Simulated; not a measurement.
## HfO2 under a change: pressure −2 GPa

Start from HfO2 in the fluorite structure (space group Fm-3m, No. 225; a = 5.0981 Å).

Now apply this change: a negative pressure, −2 GPa.

Computed with DFT with PBE, PAW potentials and a 420 eV plane-wave cutoff, without spin-orbit coupling, earlier PAW set. Γ-centred 11×11×11 mesh, Fermi–Dirac width 0.05 eV.

```csv
quantity,base,changed,shift
volume per atom,11.04 Å³,11.13 Å³,+0.09 Å³
density,10.55 g/cm³,10.46 g/cm³,-0.09 g/cm³
lattice parameter a,5.098 Å,5.112 Å,+0.014 Å
shortest interatomic distance,2.208 Å,2.214 Å,+0.006 Å
enthalpy H = E + PV relative to the base's energy,–,-0.14 eV/atom,–
band gap,3.75 eV,3.73 eV,-0.02 eV
gap character,direct at X,direct at X,–
width of the top valence band,1.82 eV,1.81 eV,-0.01 eV
electron mass,"1.2 mₑ along k, 0.74 mₑ across (at X)","1.2 mₑ along k, 0.74 mₑ across (at X)",–
```

Final structure:

```yaml
crystal:
  lattice:
    - [0.00000, 2.55610, 2.55610]
    - [2.55610, 0.00000, 2.55610]
    - [2.55610, 2.55610, 0.00000]
  atoms:
    - { symbol: Hf, position: [0.00000, 0.00000, 0.00000] }
    - { symbol: O, position: [0.25000, 0.25000, 0.25000] }
    - { symbol: O, position: [0.75000, 0.75000, 0.75000] }
```

With Hf present, leaving out spin-orbit coupling can change the band edges. Load acts through the strain it causes; cell and atoms are relaxed under it. Effective masses come from finite differences of ±0.01 Å⁻¹. Along k means along the line from Γ to the band edge. Stability against distortions was not tested. This is not the structure that HfO2 has at room temperature and ambient pressure.
